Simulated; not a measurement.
Cells marked so need not be the phases stable at ambient conditions, and some may be hypothetical.

By PBEsol, each system below comes out a metal.

Ballistic conductance counts the channels of both spins, as a mean over 0.1 eV about the Fermi level; spin-orbit coupling is left out.

A. MnPt3 (Pm-3m, Cu3Au type, not sure to be the ambient phase, 4 atoms a cell, 15.0 Å³ an atom, -7 GPa at this level), current normal to (110), imposed ferromagnetic order
B. Y(BC)2 (P4/mbm, not sure to be the ambient phase, 10 atoms a cell, 10.2 Å³ an atom, -3 GPa at this level), current normal to (001)
C. Co$_{3}$Si (P6_3/mmc, not sure to be the ambient phase, 8 atoms a cell, 10.7 Å³ an atom, -13 GPa at this level), current normal to (111), run without spin polarisation, though a compound so rich in cobalt may well be magnetic

Q: Put the candidates in order of ballistic conductance per area, lowest first, for PBEsol.

A: B (0.57 × 10¹⁵ S/m²), C (0.74 × 10¹⁵ S/m²), A (0.97 × 10¹⁵ S/m²)
